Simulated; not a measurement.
**Worked sum: formation energy of Cs2AgBiH6 (Fm-3m) from the elements**

Consider the formation energy of Cs2AgBiH6 (Fm-3m) from the elements. Reaction: Bi (R-3m) + Ag (fcc) + 2 Cs (bcc) + 3 H2 (gas) → Cs2AgBiH6 (Fm-3m). A negative value means that the right-hand side lies lower. The value is per atom of the solid.

Cs2AgBiH6 (Fm-3m), 10 atoms in the cell; this is a structure built by hand that this text hasn't matched to a measured one. Conventional cell: a = b = c = 8.7969 Å, α = β = γ = 90.00°.

Method: PAW, neutral cells at 0 K with nuclei at rest, on structures from PBE. The program runs with its default PAW set. Other levels take these structures. The lattices are those relaxed with PBE, so at other levels the solids can be strained. A dispersion term (D3(BJ), or D4 for r2SCAN) was computed beside these levels and is taken off wherever the name lacks it. Spin-orbit coupling is left out.

Total energies of the cells in eV, at zero smearing width. They compare only within one column; the weights balance every element.

```csv
cell,atoms,weight,r2SCAN
Cs2AgBiH6 (Fm-3m),10,+2,-31481.65776
Bi (R-3m),2,−1,-24822.10281
Ag (fcc),1,−2,-7603.94022
Cs (bcc),1,−4,-5685.92245
H2 (gas),2,−6,-31.88989
```

r2SCAN: 2 × (-31481.65776) − (-24822.10281) − 2 × (-7603.94022) − 4 × (-5685.92245) − 6 × (-31.88989) = 1.697 eV; dividing by 20 atoms gives 0.08 eV/atom.

What follows from the r2SCAN value: A formula unit of Cs2AgBiH6 has 10 atoms, so it forms with 0.0848 × 10 = 0.848 eV, or 81.8 kJ/mol at 96.485 kJ/mol per eV.
